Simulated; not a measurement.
A self-consistent single point of a (111) slab of BaZrO3 (cut from a parent of space group no. 221; 15 atoms in the cell) with the program.

Method of the run: PBE, PAW files (plane waves).

```
BaZrO3
1.0
    6.08470     0.00000     0.00000
    3.04235     5.26951     0.00000
    0.00000     0.00000    16.08010
Ba Zr O
3 3 9
Direct
  0.63617   0.63617   0.38656
  0.30284   0.30284   0.53781
  0.96950   0.96950   0.68906
  0.30284   0.30284   0.31094
  0.96950   0.96950   0.46219
  0.63617   0.63617   0.61343
  0.63617   0.13617   0.38656
  0.13617   0.13617   0.38656
  0.13617   0.63617   0.38656
  0.30284   0.80284   0.53781
  0.80284   0.80284   0.53781
  0.80284   0.30284   0.53781
  0.96950   0.46950   0.68906
  0.46950   0.46950   0.68906
  0.46950   0.96950   0.68906
```

Reference input (self-consistent single point, DFT, PBE, plane waves, PAW files): kpoints.mp_grid.grid = 4 4 1; hamiltonian.xc = pbe; hamiltonian.pseudopotentials = {kind: paw} (the program's default PAW files); scf.occupations.method = cold; scf.occupations.width = 0.1 eV; efield.axis = 3; efield.dipole_correction = true. This run's input differs from it in these lines:

Input:
```diff
@@ -22,3 +22,3 @@
 kpoints:
-  mp_grid: { grid: [4, 4, 1] }
+  mp_grid: { grid: [5, 5, 1] }
 hamiltonian:
@@ -30,3 +30,3 @@
 scf:
-  occupations: { method: cold, width: 0.1 }
+  occupations: { method: cold, width: 0.3 }
 output:
```

Output (repeated stretches shortened):

```
SCF iter   1: F=—  HF=-35550.704454 eV  |F-HF|=—  |Δ(HF+E_count)|=         —  Δρ=1.14e-1  dr2=1.24e2  ethr=3.10e-3  p=0.008 e·Å  D=2.84e-3 V/Å  ΔV_dip=-0.05 eV  dr2_dipole=3.19e1  V_vac-E_F(+/−)=8.41/8.49 eV  ⟨swp⟩=10.0  Hψ=2043  notcnv=0
all-band conjugate gradients solve this SCF's bands
efield: sawtooth ramp at fractional position 0.9500 (placed from the atoms, in the widest stretch of the axis that holds none …
   [... lines left out ...]
WARN: efield: at this solve's end the planar-averaged density reaches 1.43e-3 e/Å³ inside the ramp window [0.8878, 0.1122] (bound 1e-5 e/Å³) …
SCF 1 converged in 25 iterations: F = -35521.932720 eV  dr2 = 8.47e-8
Stability not checked (fill_not_monotonic)
Free energy (F): -35521.932720 eV
Internal energy: -35521.972869 eV  (E = F + TS)
E sigma→0 (E₀):  -35521.946103 eV
Entropy (-TS):   0.040148 eV (2.677 meV/atom)
Fermi energy:    2.381511 eV
Dipole field:    D = -0.129574 V/Å  (p = -0.369194 e·Å, saw-weighted, corrected)
Work function:   Φ+ = withheld (plateau slope 1.0e-2 eV/Å)   Φ− = withheld (plateau slope 1.1e-1 eV/Å)
Levels:          The Fermi level and band energies are counted from a zero that moves with the ramp; work functions are not
   [... lines left out ...]
  atom   9  O     -0.00000011    -2.40308983    -2.57243542
  atom  10  O     -1.01984446     0.58880754    -2.03969662
  atom  11  O      1.01984451     0.58880744    -2.03969662
  atom  12  O     -0.00000006    -1.17761497    -2.03969662
  atom  13  O     -0.89908260     0.51908564    -1.37822733
  atom  14  O      0.89908265     0.51908555    -1.37822733
  atom  15  O     -0.00000005    -1.03817119    -1.37822733
```

The run converged in 25 iterations. Against the reference run the free energy hardly moves (within 1 meV/atom) and the largest force goes from 6.061 to 5.925 eV/Å.

The starting cell comes from a database of computed structures (which also holds hypothetical and non-ambient phases and stackings), without a prior relaxation at this level. The slab is cut from that crystal, and its faces are unrelaxed. Its lattice was rescaled in the plane by a random factor within 2.5 % of one. Spin polarisation is off, though cut faces can carry moments; the slab shows no gap. Forces in this geometry exceed 1 eV/Å.
